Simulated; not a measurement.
The reference is BN (space group P6_3/mmc, No. 194; a = 2.5005 Å, c = 6.4117 Å; layered, stacked along the Cartesian z axis).

The values are results of Kohn–Sham DFT with the PBEsol-D3(BJ) functional, run with PAW and 420 eV plane waves, scalar-relativistic without spin-orbit coupling, not measurements.

Base values:

- Band gap = 4.08 eV
- Width of the top valence band = 3.30 eV
- Shortest interatomic distance = 1.444 Å
- Gap character = indirect, k = (0.267, 1/3, 0) in the run's primitive reciprocal basis → M

Perturbation: cell and atoms relaxed at a pressure of 10 GPa.

Problem. What happens to the band gap?

Solution. The band gap falls by 0.225 eV (4.08 eV → 3.86 eV).

Problem. What does the calculation give for the width of the top valence band after the change?

Solution. The width of the top valence band goes up by 0.26 eV (3.30 eV → 3.56 eV).

Problem. What does the calculation give for the shortest interatomic distance after the change?

Solution. The shortest interatomic distance shrinks by 0.010 Å to 1.434 Å.

Problem. What happens to the gap character?

Solution. The gap character changes from indirect, k = (0.267, 1/3, 0) in the run's primitive reciprocal basis → M to indirect, k = (0.267, 0.267, 0) in the run's primitive reciprocal basis → L–M (57 % along). The valence-band maximum is located only to the nearest point of the 15 × 15 × 5 k-mesh, and its shift is a single mesh step, so that part of the change is not resolved.

Load acts through the strain it causes; cell and atoms are relaxed under it. Whether these cells are dynamically stable was not tested. Competing high-pressure phases were not computed.
